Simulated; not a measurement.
## C interstitial started as a split pair with C (3C silicon carbide host)

Computed with PBE, PAW (plane waves to 420 eV). A 3×3×3 supercell of 216 sites was used; the energies come from a 2×2×2 shifted sampling of its zone. Site at the start: split with C. Finite-size correction: monopole term and site-potential alignment. Dielectric constants: PBE linear response of the host. Host gap at this level: 1.37 eV. These values are not converged in cell size to better than tenths of an eV. PBE underestimates the host's gap, which shifts levels and can delocalise carriers. Spin–orbit coupling is left out. Each state is the lowest found from its start. The neutral charge was run only without spin polarisation; a triplet wasn't tried and may lie lower, which would lower the neutral formation energy and ε(+1/0).

Formation energies E_f are given with the Fermi level at the valence-band maximum. Chemical conditions: C-rich (Δμ(C) = 0.00 eV; only phases computed here count, gases as isolated molecules at 0 K); Si-rich (Δμ(C) = -0.41 eV; only phases computed here count, gases as isolated molecules at 0 K). Reference phases: C: graphite.

The name describes the start; the neighbours show where the added atom ended.

```tsv
charge	moment (μB)	largest move off a lattice site (Å)	neighbours of the added atom at the end (Å)	image correction with alignment (eV)	E_f, C-rich (eV)	E_f, Si-rich (eV)
+2	not spin-polarised	0.32	C 1.27, Si 1.89, Si 1.89, Si 2.64, Si 2.64	0.64	4.48	4.88
+1	1.0	0.29	C 1.32, Si 1.84, Si 1.84	0.18	5.13	5.54
0	not spin-polarised	0.47	C 1.36, Si 1.87, Si 1.87, Si 1.91	0.00	6.37	6.77
−1†	fractional	0.26	C 1.37, Si 1.79, Si 1.79, Si 2.61, Si 2.61	0.05	–	–
−2*	not spin-polarised	0.28	C 1.35, Si 1.80, Si 1.81	–	–	–
```

* At this level the carrier isn't localised at the defect: at charge −2 electrons occupy the conduction band. Such a state is shallow or no state of the defect, and this cell gives it no level.

† Not settled in this cell, so no level is given: charge −1: fractional moment, a level filled in part, level within 0.1 eV of a band edge or past it.

Starting moments that weren't kept: charge −1 began with 1 μB and ended with 2.9.

Transition levels above the valence-band maximum: ε(+2/+1) = 0.65 eV; ε(+1/0) = 1.24 eV. With a charge missing or unsettled, these needn't be thermodynamic levels.
